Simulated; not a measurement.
Given:

```
AlN
1.0
    3.05171     0.00000     0.00000
    1.52586     2.64286     0.00000
    0.00000     0.00000     4.97807
Al N
2 2
Direct
  0.33333   0.33333   0.00178
  0.66667   0.66667   0.50178
  0.33333   0.33333   0.38022
  0.66667   0.66667   0.88022
```

No spin polarisation.

The values are results of LDA, PAW, 420 eV (no SOC), not measurements. Γ-centred 12×12×7 mesh, Fermi–Dirac width 0.05 eV.

Task: What pressure (mean of the normal stresses, compression positive) does the calculation give?

Result: 3.96 GPa.

Task: Predict the width of the top valence band.

Result: 2.36 eV.

The levels and masses belong to the bands next to the band gap. The cells carry an imposed strain or load. No phonon test of stability was made. The cell was made from AlN in the wurtzite structure (space group P6_3mc, No. 186) by this change: biaxial strain −1.20 %, plane normal [001], relaxed out of plane.
